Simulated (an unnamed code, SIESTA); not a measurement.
# One structure in several programs: AuZn (Cm, 2 atoms in the cell)

Self-consistent single point.

```
AuZn
1.0
    3.15000     0.00000     0.00000
    0.00000     3.15000     0.00000
    0.00000     0.00000     3.15000
Zn Au
1 1
Direct
  0.50351   0.50362   0.50110
  0.99649   0.99638   0.99890
```

Shared settings, as the unnamed code writes them: kpoints.mp_grid.grid = 6 6 6; magnetization.spin_orbit = true; scf.occupations.method = fermi_dirac; scf.occupations.width = 0.01 Ry. Potentials and cutoffs stand in the table.

| code | model | pressure (GPa) | largest force (eV/Å) | cutoff |
|---|---|---|---|---|
| unnamed code | PBE with spin-orbit coupling, default PAW files | 3.81 | 0.119 | default |
| SIESTA | GGA PBE with spin-orbit coupling, numerical atomic orbitals TZP, PseudoDojo PBE fully relativistic norm-conserving potentials (rewritten from UPF to PSML) | – | 0.147 | grid 400 Ry |

A dash marks a value that a program does not give, or that is left out as unsure. The unnamed code's pressure is given without its Pulay correction; with it, it is 3.91 GPa.

The spread over the programs that give each value: largest force within 0.028 eV/Å.

SIESTA uses small atom-centred bases, whose incompleteness enters pressures, forces and empty levels differently from a plane-wave cutoff.

The shared mesh is coarse (it stands for a supercell whose shortest vector is 19 Å), so the values are not converged in it.

The starting cell has typed, rounded lattice constants, without a prior relaxation at this level. Its atoms were displaced at random from the sites of space group no. 221.

Left out of this page: Elk (not drawn, or without a comparable value).

Keys are those of the unnamed code.
